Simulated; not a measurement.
A 67-atom cell of Ge vacancy + F interstitial + F interstitial + F interstitial + F interstitial in germanium, charge 0, off equilibrium (a step of a relaxation). All values below come from PBE, PAW (plane waves to 420 eV). 2×2×2 shifted k-points, no spin polarisation. The relaxation began from host sites, with small random moves. Other starts of this defect can end lower.

```
67
Lattice="11.520 0.000 0.000 0.000 11.520 0.000 0.000 0.000 11.520" Properties=species:S:1:pos:R:3 pbc="T T T"
Ge    -0.011     2.999     3.000
Ge     1.723     1.760     1.803
Ge     1.446     4.395     4.382
Ge     2.977    -0.009     2.961
Ge     2.899     2.915    -0.029
Ge     4.367     1.440     4.364
Ge     4.316     4.314     1.426
Ge     0.001     0.006     5.759
Ge    -0.001     3.013     8.503
Ge     1.429     1.452     7.186
Ge     1.420     4.329    10.070
Ge     2.940     0.027     8.563
Ge     2.884     2.887     5.765
Ge     4.319     1.425    10.089
Ge     4.326     4.314     7.208
Ge     0.001     5.764    -0.001
Ge     0.024     8.613     2.897
Ge     1.449     7.201     1.417
Ge     1.438    10.099     4.315
Ge     2.878     5.770     2.871
Ge     3.010     8.521    -0.004
Ge     4.311     7.203     4.321
Ge     4.329    10.073     1.435
Ge    -0.005     5.817     5.751
Ge    -0.027     8.589     8.598
Ge     1.429     7.195     7.185
Ge     1.796     9.753     9.775
Ge     2.875     5.752     8.633
Ge     2.871     8.651     5.752
Ge     4.390     7.124    10.067
Ge     4.347    10.090     7.169
Ge     5.760    -0.008     0.003
Ge     5.765     2.872     2.870
Ge     7.200     1.425     1.435
Ge     7.196     4.316     4.314
Ge     8.563     0.021     2.968
Ge     8.612     2.920     0.030
Ge    10.085     1.445     4.332
Ge    10.097     4.330     1.444
Ge     5.763     0.003     5.774
Ge     5.758     2.869     8.653
Ge     7.176     1.427     7.184
Ge     7.192     4.319    10.100
Ge     8.582    -0.020     8.591
Ge     8.631     2.879     5.755
Ge     9.820     1.766     9.743
Ge    10.063     4.403     7.125
Ge     5.751     5.703     0.003
Ge     5.753     8.640     2.887
Ge     7.125     7.117     1.454
Ge     7.163    10.088     4.364
Ge     8.647     5.752     2.885
Ge     8.506     8.504    -0.003
Ge    10.094     7.212     4.317
Ge     9.708     9.757     1.722
Ge     5.759     5.761     5.760
Ge     5.767     8.639     8.633
Ge     7.207     7.206     7.195
Ge     7.192    10.072    10.090
Ge     8.631     5.767     8.648
Ge     8.650     8.652     5.765
Ge    10.071     7.191    10.094
Ge    10.089    10.092     7.200
F      0.451     0.646     1.232
F      1.051    -0.924    -0.364
F     -0.294     0.888    -1.099
F     -1.248    -0.750     0.359
```

Which atoms (counted from 1) feel the largest forces, and how much energy is released by the end of this relaxation?


```csv
atom,Fx,Fy,Fz,size (eV/Å)
Ge55,0.36,0.57,-0.60,0.90
Ge46,0.62,-0.51,0.39,0.89
Ge2,-0.52,-0.60,-0.35,0.87
Ge27,-0.45,0.33,0.65,0.86
F64,0.00,0.37,0.62,0.72
```
Relaxation lowers the energy by 1.18 eV.
